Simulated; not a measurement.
Starting geometry of a relaxation of a model of amorphous Si$_{12}$Sb$_{12}$Se$_{36}$, as a machine-learned potential (CHGNet) left it. It is a model cell: composition and starting density were chosen by hand, and all elements were melted together.

```xyz
60
Lattice="12.2213 0.0000 0.0000 0.0000 12.2213 0.0000 0.0000 0.0000 12.2213" Properties=species:S:1:pos:R:3 pbc="T T T"
Si     2.6097     5.7292     3.0525
Si     5.0463     2.8373     9.0450
Si    11.2854     0.9936     4.2680
Si     3.2351     3.7293     0.0287
Si    11.7774     1.7990     7.0202
Si     9.2096     7.4631     7.2018
Si     8.6172     6.8325     1.3485
Si     2.2069     9.1926    10.6761
Si     7.6990     7.0033     4.7273
Si     5.3838     0.4690     6.1868
Si     0.6762     4.1657     4.6258
Si     8.9876     7.7912    10.8460
Sb     7.6627     1.9541     1.7155
Sb     6.0083     5.4311     3.5110
Sb     8.0602     2.0619     8.9038
Sb     1.2599     8.0227     7.2055
Sb     4.5038     7.8643     9.3467
Sb     3.1635     0.6833    10.7429
Sb    11.7305     3.0142    10.3935
Sb     9.7961    11.4994    11.8185
Sb     9.2829    11.0979     5.3759
Sb     2.0869     9.8000     1.5966
Sb     2.8507     0.0182     3.1173
Sb     5.7051    11.1848     3.4479
Se     3.4666     4.2743     9.9915
Se     7.0524     8.1165     6.6546
Se     2.8928     3.7438     4.2270
Se     7.6423    11.5814     1.1493
Se     6.6260     4.0542     7.9365
Se    10.5314     7.5814     0.3398
Se     7.1351     6.8007    11.8191
Se     8.6290     9.9181    10.0729
Se     4.1802    11.8554     0.8834
Se     9.4748     5.8332     5.5901
Se     2.0444     5.5176     0.8598
Se     1.5241     2.0919     0.0636
Se     8.5621     4.7373     2.2354
Se     4.1465    10.7924     5.5523
Se     1.0008     7.4565     9.7416
Se     0.6124     6.4107     4.0442
Se     8.2087     8.4355     2.9780
Se    10.7045    11.3096     3.1512
Se    10.7415     9.1491     6.7715
Se     3.8457     8.5050    12.1760
Se     7.2250    11.9703     7.3300
Se     0.7039     0.2537     5.7503
Se     4.2161     7.3324     3.4670
Se    11.6828     0.7477     9.0459
Se     0.3769     3.9388     6.9291
Se     9.5925     6.3390     9.1573
Se     3.8682     1.7189     7.3946
Se     9.5918     2.2430    11.6869
Se     3.5052    10.3789     9.1507
Se     5.1223     3.4214     1.2194
Se     0.6031    10.5348    11.7201
Se     6.0530     1.3205    10.5062
Se     9.7772     1.9100     5.8102
Se     3.5825     6.8441     7.1089
Se     6.2586     1.5422     4.3269
Se    11.7899     2.8688     3.0780
```

Method: PBE-D3(BJ), scalar-relativistic without spin-orbit coupling, PAW (unnamed code default set, large-core Se) (plane waves to 420 eV). Sampling: one k-point at (1/4, 1/4, 1/4); Fermi-Dirac width 0.05 eV; no spin polarisation. The cell may change its volume and shape.

Cut-offs for bonds: Si-Si 2.66 Å, Si-Sb 3.00 Å, Si-Se 2.64 Å, Sb-Sb 3.20 Å, Sb-Se 3.20 Å, Se-Se 2.76 Å.

What does the relaxation do?

The energy falls by 114 meV/atom in 46 steps, and the largest force component goes from 1.47 to 0.022 eV/Å. The run converged. The volume changes by -10.2 %, to 1640.0 Å³ (the energy change holds a step of up to some meV/atom where a fresh plane-wave basis is taken at the new cell). Stress components of up to 0.0 GPa stay. Mean coordination at one set of cut-offs (metal atoms count anions alone where O, N, F or Cl are present): Si 4.08 to 4.00, Sb 4.00 to 4.08, Se 2.47 to 2.47.

Which 12 atoms move most, and how (Å, apart from the cell's own change and a common shift)?


```
atom     dx     dy     dz
----  -----  -----  -----
Sb13  -0.98  -0.38  -1.28
Se32   1.46   0.40  -0.04
Se44   0.19  -0.82  -1.12
Sb17   0.26   0.91  -0.86
Se53  -1.15  -0.12  -0.47
Se31   0.05   1.18  -0.08
Se29   0.04   0.18   1.14
Sb23   0.29   0.74  -0.79
Se33  -0.22  -1.05  -0.24
Se56  -0.68  -0.74   0.02
Sb20   0.72   0.50   0.43
Se37  -0.95  -0.10  -0.07
```
